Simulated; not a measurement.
## A computed series for Na2S: response to strain

Start from Na2S in the anti-fluorite structure (space group Fm-3m, No. 225).

```yaml
crystal:
  lattice:
    - [0.00000, 3.28397, 3.28397]
    - [3.28397, 0.00000, 3.28397]
    - [3.28397, 3.28397, 0.00000]
  atoms:
    - { symbol: Na, position: [0.25000, 0.25000, 0.25000] }
    - { symbol: Na, position: [0.75000, 0.75000, 0.75000] }
    - { symbol: S, position: [0.00000, 0.00000, 0.00000] }
```

Cartesian axes are those of the cell as printed.

Strains are applied to the cell and any free atomic positions relax; under biaxial strain the out-of-plane vector relaxes too.

Computed with PBE (plane waves to 420 eV, PAW, without spin-orbit coupling).

Notes on the quantities. energy relative to the base: free energy F.

```csv
"biaxial strain, plane normal [001], relaxed out of plane (%)",energy relative to the base (meV/atom)
-3,8.3
-2.5,5.8
-2,3.7
-1.5,2.0
-1,0.9
-0.5,?
0,0.0
```

Task: Fit ΔE = Aε² + Bε³ (ε in %) to the rows shown and predict the withheld row.

Result: Least squares on the printed values gives A = 0.906 and B = -0.0062 meV/atom (largest residual 0.1 meV/atom); this predicts 0.2 meV/atom, and the run gives 0.2 meV/atom, in agreement.

Whether these cells are dynamically stable was not tested.

The program is an electronic-structure code.
